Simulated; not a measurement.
Consider Se vacancy in Al2ZnSe4 (I-4), charge state +2. Method: PBE, PAW (plane waves to 420 eV).

Settings: 56 host sites, the relaxed PBE lattice, the Γ point alone, smearing 0.01 eV, spin-restricted, no image-charge correction. Static, classical nuclei. The charge state is imposed; whether it is stable for some Fermi level was not computed. Forms of the defect that were not tried may lie lower.

Barriers: single points on a 2×2×2 k-point mesh shifted by half a step at the bands' geometries (they differ from the bands' own by up to 0.22 eV, and are uncertain by about as much).

The step: one Se atom jumps into the vacancy from a nearby Se site; the atom moves 3.84 Å along (0.48, 0.48, 0.00) of the unit cell; the moving atom starts with neighbours Al at 2.34, Al at 2.43; Zn at 2.52 Å and ends with Al at 2.34, Al at 2.43; Zn at 2.52 Å.

Predict the migration barrier of this step from PBE, PAW.

0.92 eV, the same both ways. At the saddle the moving atom has neighbours Al at 2.32, Al at 2.82, Al at 2.86 Å. The program found a first-order saddle point.
